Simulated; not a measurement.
Take Al in the fcc (Cu type) structure (space group Fm-3m, No. 225; a = 4.040 Å) as the base.

The other end (x = 1) is Cu in the fcc (Cu type) structure (space group Fm-3m, No. 225): 11.95 Å³/atom, gap zero.

The values are results of PBE (plane waves to 420 eV, PAW, no spin-orbit coupling), earlier PAW set, not measurements.

Perturbation: a fraction x = 0.25 of the Al sites is given to Cu, ordered in a cell of 4 atoms (starting symmetry C2/m) and fully relaxed.

Starting cell:

```
CELL_PARAMETERS angstrom
      0.00000    -1.97255    -1.97255
     -1.97255    -1.97255     3.94509
     -3.94509     1.97255    -1.97255
ATOMIC_POSITIONS crystal
  Al 0.00000 0.00000 0.00000
  Al 0.50000 0.00000 0.50000
  Cu 0.75000 0.50000 0.25000
  Al 0.25000 0.50000 0.75000
```

What happens to the mixing energy?

The mixing energy comes out as -0.05 eV/atom (to 0.01 eV only: unlike meshes or grids).

Estimate the effect on the deviation of the volume from the linear.

The deviation of the volume from the linear (Vegard-type) interpolation amounts to -1.4 %.

Each cell is one ordered arrangement of few atoms, which overstates ordering effects compared with a random alloy. No phonon test of stability was made. The final runs are not spin-polarised.

The program is a quantum-chemistry and plane-wave code.
